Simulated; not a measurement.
**CsPbI3: response to strain**

Consider CsPbI3 in the cubic perovskite structure (space group Pm-3m, No. 221; a = 6.390 Å). Axes: x, y, z lie along the cube axes.

Strains are applied to the cell and any free atomic positions relax; under biaxial strain the out-of-plane vector relaxes too.

Levels (PAW): PBE (420 eV, no SOC); r2SCAN (500 eV, scalar-relativistic without spin-orbit coupling).

The base cell above is that of PBE; each level relaxes its own structures.

```csv
case,"shift of the gap caused by the change, PBE","shift of the gap caused by the change, r2SCAN"
"biaxial strain −0.96 %, plane normal [001], relaxed out of plane",-0.10 eV,-0.11 eV
"biaxial strain +0.81 %, plane normal [001], relaxed out of plane",+0.02 eV,+0.02 eV
"biaxial strain +2.70 %, plane normal [001], relaxed out of plane",+0.04 eV,+0.06 eV
"biaxial strain −0.72 %, plane normal [110], relaxed out of plane",-0.05 eV,-0.06 eV
isotropic strain −4.98 %,-0.54 eV,-0.63 eV
isotropic strain −3.09 %,-0.31 eV,-0.36 eV
isotropic strain −0.44 %,-0.04 eV,-0.04 eV
uniaxial strain ε_zz = +2.57 %,-0.03 eV,-0.03 eV
```

The two levels differ by at most about 0.09 eV. They put the cases in the same order.

Spin-orbit coupling, missing from the scalar runs, can matter with I and Pb. Whether these cells are dynamically stable was not tested. Many cubic perovskites are stable only at high temperature; tilts and polar distortions were not tested. This is not the structure that CsPbI3 has at room temperature and ambient pressure.
